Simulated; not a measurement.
**Effect of uniaxial strain ε_zz = −2.63 % on TaS2**

The reference is TaS$_{2}$ in the CdI2 type structure (space group P-3m1, No. 164; a = 3.2774 Å, c = 5.5873 Å; layered, stacked along the Cartesian z axis; relaxed with 0.1 eV smearing). Axes: x lies along a and z along c of the hexagonal cell.

It is then changed as follows: the cell is compressed by 2.63 % along z with no lateral relaxation, atoms relaxed at fixed cell.

Method: plane-wave PAW DFT at the PBEsol-D3(BJ) level (unnamed code 420 eV), scalar-relativistic without spin-orbit coupling. k-mesh 20×20×11 (Γ-centred); smearing 0.1 eV (Fermi–Dirac).

| quantity | base | changed | shift |
|---|---|---|---|
| volume per atom | 17.32 Å³ | 16.87 Å³ | -0.456 Å³ |
| space group | P-3m1 (No. 164) | P-3m1 (No. 164) | – |
| shortest interatomic distance | 2.445 Å | 2.440 Å | -0.005 Å |
| energy relative to the base (free energy F) | 0 meV/atom | +3.9 meV/atom | +3.9 meV/atom |
| pressure (mean of the normal stresses, compression positive) | 0.0 GPa | 1.4 GPa | +1.4 GPa |
| band gap | zero | zero | – |
| largest internal atomic displacement | – | 0.033 Å | – |
| stress (xx, yy, zz, yz, xz, xy; compression positive) | – | (0.7, 0.7, 2.9, 0.0, 0.0, 0.0) GPa | – |

Cost of the whole job for the changed cell (relaxation, final SCF and bands): very roughly 80 core-seconds.

Both cells are the undistorted 1T structure with three atoms. Real 1T-TaS2 distorts into a charge-density-wave superstructure on cooling, which so small a cell cannot show, so the zero gap holds for the undistorted structure only. Phonons were not computed. The final runs are not spin-polarised. An odd electron count without spin: TaS2.
